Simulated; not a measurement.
Input and output of a self-consistent single point for Ba2H3I (P3m1, 6 atoms in the cell) (unnamed code).

Method: LDA (PW92), default PAW files made with PBE (plane waves; the unnamed code).

The change in words: lattice scaled by 0.98; kpoints.mp_grid.grid: 6 6 3 → 3 3 2. Reference geometry:
```xyz
6
Lattice="4.5137 0.0000 0.0000 -2.2569 3.9090 0.0000 0.0000 0.0000 8.0790" Properties=species:S:1:pos:R:3 pbc="T T T"
Ba     2.2569     1.3030     5.5818
Ba     0.0000     2.6060     2.5471
H      2.2569     1.3030     2.8769
H      0.0000     2.6060     5.2020
H      0.0000     0.0000     4.0395
I      0.0000     0.0000     0.0000
```

Reference input (self-consistent single point, DFT, LDA (PW92), plane waves, default PAW files made with PBE): basis.ecutwfc = 420 eV; kpoints.mp_grid.grid = 6 6 3; hamiltonian.xc = lda; hamiltonian.pseudopotentials = {kind: paw} (the program's default PAW files); scf.occupations.method = fixed. This run's input differs from it in these lines:

Unnamed-code input:
```diff
@@ -2,5 +2,5 @@
   lattice:
-    - [4.513718, 0.000000, 0.000000]
-    - [-2.256859, 3.908995, 0.000000]
-    - [0.000000, 0.000000, 8.078952]
+    - [4.423444, 0.000000, 0.000000]
+    - [-2.211722, 3.830815, 0.000000]
+    - [0.000000, 0.000000, 7.917373]
   atoms:
@@ -16,3 +16,3 @@
   mp_grid:
-    grid: [6, 6, 3]
+    grid: [3, 3, 2]
 hamiltonian:
```

The program printed (abridged):

```
SCF iter   1: F=—  HF=-18967.499931 eV  |F-HF|=—  |Δ(HF+E_count)|=         —  Δρ=7.79e-3  dr2=6.59e-2  ethr=1.77e-3  ⟨swp⟩=5.2  Hψ=694  notcnv=0  defer=21
all-band conjugate gradients solve this SCF's bands
preconditioner: auto → Resta (q_TF=auto, 2.230 Å⁻¹)
SCF iter   2: F=—  HF=-18967.481003 eV  |F-HF|=—  |Δ(HF+E_count)|=   1.89e-2  Δρ=3.24e-3  dr2=1.13e-2  ethr=1.65e-4  ⟨swp⟩=2.0  Hψ=239  notcnv=0  defer=24
SCF iter   3: F=—  HF=-18967.477823 eV  |F-HF|=—  |Δ(HF+E_count)|=   3.18e-3  Δρ=4.16e-4  dr2=1.60e-4  ethr=2.82e-5  ⟨swp⟩=2.5  Hψ=219  notcnv=0  defer=24
SCF iter   4: F=—  HF=-18967.477833 eV  |F-HF|=—  |Δ(HF+E_count)|=   1.05e-5  Δρ=8.57e-5  dr2=1.56e-5  ethr=3.99e-7  ⟨swp⟩=2.0  Hψ=262  notcnv=0  defer=23
SCF iter   5: F=—  HF=-18967.477834 eV  |F-HF|=—  |Δ(HF+E_count)|=   7.82e-7  Δρ=2.00e-5  dr2=6.86e-7  ethr=3.91e-8  ⟨swp⟩=2.2  Hψ=259  notcnv=0  defer=23
SCF iter   6: F=-18967.477834 eV  HF=-18967.477834 eV  |F-HF|=3.06e-9  |Δ(HF+E_count)|=   8.91e-8  Δρ=4.02e-6  dr2=1.65e-8  ethr=2.50e-10  ⟨swp⟩=14.5  Hψ=1237  notcnv=0
SCF 1 converged in 6 iterations: F = -18967.477834 eV  dr2 = 1.65e-8
Free energy (F): -18967.477834 eV
Internal energy: -18967.477834 eV  (E = F + TS)
E sigma→0 (E₀):  -18967.477834 eV
Fermi energy:    7.179218 eV
--- Forces (eV/Å), atoms counted from 1 ---
  atom   1  Ba    -0.00000000     0.00000000    -0.17430110
  atom   2  Ba     0.00000000    -0.00000000     0.01168535
  atom   3  H      0.00000000    -0.00000000     0.05794105
  atom   4  H      0.00000000     0.00000000     0.02543411
  atom   5  H      0.00000000    -0.00000000     0.02997905
  atom   6  I      0.00000000     0.00000000     0.04915985
--- Stress (GPa, compression-positive) ---
       -0.741591      -0.000000       0.000000
       -0.000000      -0.741591      -0.000000
        0.000000      -0.000000      -1.286537
  P = ⅓ Tr σ = -0.9232 GPa (-9.232 kbar)
  The stress holds the Pulay correction. Without it, at fixed plane waves, as pw.x and ABINIT print it: P = -0.9683 GPa
```

The run converged in 6 iterations. Against the reference run the free energy falls by 7.4 meV/atom, the pressure goes from -2.83 to -0.92 GPa, the largest force goes from 0.253 to 0.174 eV/Å and the gap on the mesh goes from 2.021 to 2.121 eV. These differences mix the compression with the error of the coarser 3 3 2 mesh, which for the energy is about as large as the change itself, so they don't show the effect of the lattice alone.

The starting cell comes from a database of computed structures (which also holds hypothetical and non-ambient phases and stackings), without a prior relaxation at this level. Its lattice was rescaled by up to half a per cent. One atom was moved a little off its site on purpose. For this run, on top of that: lattice scaled by 0.98. Spin-orbit coupling is off. The unnamed code's pressure includes its estimate of the finite-basis (Pulay) stress. Another mesh or the band path of this cell gives a smaller gap, so this value is not converged in the mesh.
